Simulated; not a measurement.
Base system: Mg2Sn (space group Fm-3m, No. 225; a = 6.818 Å; relaxed with 0.1 eV smearing). Axes: x, y, z lie along the cube axes.

The values are results of PBE (PAW, scalar-relativistic without spin-orbit coupling), not measurements.

Before the change:

The volume per atom is 26.41 Å³.

The change: uniaxial stress, 2 GPa tension along z, with the cell and atoms free to relax against it.

Q: How does this affect the energy relative to the base, mean lateral Poisson ratio and volume per atom?

A: The energy goes up by 5.9 meV/atom; the mean lateral Poisson ratio amounts to 0.24; the volume per atom rises by 0.47 Å³, from 26.41 Å³ to 26.88 Å³.

Load acts through the strain it causes; cell and atoms are relaxed under it. Beyond what the load breaks, stability against distortions was not tested.
